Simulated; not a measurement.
## Be under a change: Be interstitial (started 1.34 Å from the nearest host atom), symmetric start

Base system: a 16-atom supercell of Be in the hcp (Mg type) structure (space group P6_3/mmc, No. 194; a = 2.265 Å, c = 3.561 Å) at its relaxed geometry.

One thing is altered: a neutral Be interstitial (started 1.34 Å from the nearest host atom), symmetric start, atoms relaxed at fixed cell.

Computed with PBE, no SOC. Γ-centred 9×9×9 mesh, Fermi–Dirac width 0.05 eV.

The pressure goes from zero to 18.0 GPa and the final site of the added atom is 11 Be at 1.92–2.28 Å.

Final structure:

```xyz
17
Lattice="4.5294 0.0000 -3.5612 -2.2647 3.9226 0.0000 4.5294 0.0000 3.5612" Properties=species:S:1:pos:R:3 pbc="T T T"
Be     4.5092     1.2959    -0.8374
Be     3.1678     3.1365    -1.0136
Be     6.4521     1.0819    -1.5540
Be     5.2954     3.0854    -1.5540
Be     5.1919     1.6900     2.5424
Be     3.8419     3.5257     2.6078
Be     2.4283     1.3235    -0.1289
Be     1.2280     3.4025    -0.1289
Be     0.5602     0.3578     0.7402
Be    -0.5424     2.2676     0.7402
Be     3.8410     0.9101     1.2788
Be     2.6382     2.8307     1.1559
Be     5.8693     0.7103     0.6759
Be     4.6822     2.7665     0.6759
Be     3.1278     0.4983    -1.8964
Be     2.1230     2.5333    -3.6535
Be     3.3365     0.6188     3.3171
```

In so small a cell the defect repeats every few ångströms: this is an ordered compound, not a dilute defect. The defect started on the symmetric site and kept its symmetry, so it may sit on a saddle. The defect cell is not spin-polarised.
